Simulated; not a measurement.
The parent structure is SiC (space group Pnma, No. 62).

```yaml
crystal:
  lattice:
    - [5.81415, 0.00000, 0.00000]
    - [0.00000, 3.12514, 0.00000]
    - [0.00000, 0.00000, 5.18906]
  atoms:
    - { symbol: Si, position: [0.15937, 0.25000, 0.40410] }
    - { symbol: Si, position: [0.34063, 0.75000, 0.90410] }
    - { symbol: Si, position: [0.84063, 0.75000, 0.59590] }
    - { symbol: Si, position: [0.65937, 0.25000, 0.09590] }
    - { symbol: C, position: [0.82462, 0.25000, 0.39609] }
    - { symbol: C, position: [0.67538, 0.75000, 0.89609] }
    - { symbol: C, position: [0.17538, 0.75000, 0.60391] }
    - { symbol: C, position: [0.32462, 0.25000, 0.10391] }
```

Calculations: PBEsol, no spin-orbit coupling.

Before the change:

The valence-band top at Γ comes out as 0.00, -0.17, -0.50 eV and the gap character is indirect, Γ → U. The smallest direct gap is 3.01 eV.

It is then changed as follows: a negative pressure of −1 GPa.

**Question.** Predict the new valence-band top at Γ.

**Answer.** The valence-band top at Γ (three highest levels, from the VBM) changes from 0.00, -0.17, -0.50 eV to 0.00, -0.16, -0.51 eV.

**Question.** How does this affect the gap character?

**Answer.** The gap character remains indirect, Γ → U.

**Question.** What does the calculation give for the smallest direct gap after the change?

**Answer.** The smallest direct gap drops by 0.03 eV to 2.99 eV.

Relaxations can't break the symmetry they start with, and stability was not tested. SiC in this structure type is a model phase that may not exist. This is not the ambient-pressure structure of SiC.
